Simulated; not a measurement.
Terminations of the (113) surface of germanium, measured from the surface '1 pair of surface atoms bonded, H on every dangling bond'. Atoms come from or go to: C: graphite, Cl: ½ Cl2(g), Ge: germanium, H: ½ H2(g), Si: silicon. ΔE is the energy of forming the row's surface from that one (negative: more stable at these reservoirs); the vacuum level's shift is aligned on the shared bottom. No zero-point or thermal terms. These are constructed structures in small cells; real faces may alloy, dewet or reconstruct in larger ones, and not all known structures of the face are among them. Slabs of about 14 Å with all that they carry, Fermi-Dirac smearing of 0.025 eV. Bottom of the slabs: built like the top, H on every dangling bond, free. Relaxed from the named starts with such symmetry as they have, on meshes of like density; energies extrapolated to zero smearing; no spin-orbit coupling, no U. Spin-polarised runs, if any, are marked in brackets, and their order is one that fits the cell; the others ran without spin. Where a second, spin-polarised start was run, the lower counts. A dash marks a value that is undefined for that row (no clear gap, or no work function of a gapped slab) or was not read reliably on its mesh.

Level of theory: PBE (plane waves to 420 eV, PAW).

```tsv
surface	atoms added per 1x1	ΔE per 1x1 (eV)	slab gap (eV)	shift of the vacuum level (eV)	work function (eV)
1 pair of surface atoms bonded, Si on one of 4 atoms of the third shell, no caps	-0.5 Ge, -2 H, +0.5 Si	___	0.41	0.00	–
1 pair of surface atoms bonded, H on all but both atoms of one pair (paired Ge at depth 0.0 Å)	-1 H	0.53	0.40	0.01	–
1 pair of surface atoms bonded, one Cl, on a paired Ge at depth 0.0 Å [spin, 0.9 μB a cell]	+0.5 Cl, -2 H	___	–	0.80	5.28
unpaired: 0 pairs of surface atoms bonded, no caps (1 Ge–Ge bonds formed)	-2 H	0.87	–	0.15	–
1 pair of surface atoms bonded, C on one of 4 atoms under the surface, no caps (1 Ge–Ge bonds formed)	+0.5 C, -0.5 Ge, -2 H	2.12	0.27	0.08	–
1 pair of surface atoms bonded, C on one of 4 surface atoms, Cl on every dangling bond (1 C–Ge bonds formed; like top atoms buckled by 0.3 Å)	+0.5 C, +2 Cl, -0.5 Ge, -2 H	-1.53	0.58	1.53	–
1 pair of surface atoms bonded, Si on one of 4 surface atoms, H on every dangling bond	-0.5 Ge, +0.5 Si	___	0.77	-0.01	–
1 pair of surface atoms bonded, H on a paired Ge at depth 0.0 Å, Cl on the other 3 dangling bonds	+1.5 Cl, -1.5 H	-2.12	0.73	1.36	–
1 pair of surface atoms bonded, C on one of 4 surface atoms, H on every dangling bond (1 C–Ge bonds formed)	+0.5 C, -0.5 Ge	0.58	0.58	-0.08	–
```

Task: Complete the blanks.

Result: 
- 1 pair of surface atoms bonded, Si on one of 4 atoms of the third shell, no caps, ΔE per 1x1 (eV): 0.82
- 1 pair of surface atoms bonded, one Cl, on a paired Ge at depth 0.0 Å [spin, 0.9 μB a cell], ΔE per 1x1 (eV): -0.02
- 1 pair of surface atoms bonded, Si on one of 4 surface atoms, H on every dangling bond, ΔE per 1x1 (eV): -0.04
